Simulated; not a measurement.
Consider OsSb₂ (space group Pnnm, No. 58; a = 5.9546 Å, b = 6.6881 Å, c = 3.2045 Å).

Levels (PAW): PBEsol (420 eV, without spin-orbit coupling); HSE06 (420 eV, without spin-orbit coupling).

The geometry is relaxed with PBEsol.

| Property | Result |
|---|---|
| PBEsol band gap | 0.33 eV |

Task: Predict the band gap from HSE06.

Result: The band gap increases by 0.53 eV, from 0.33 eV to 0.86 eV.

Single points use the geometry relaxed with PBEsol. HSE06 gaps are upper bounds (no full band path). Spin-orbit coupling, missing from the scalar runs, can matter with Os and Sb. Whether these cells are dynamically stable was not tested.
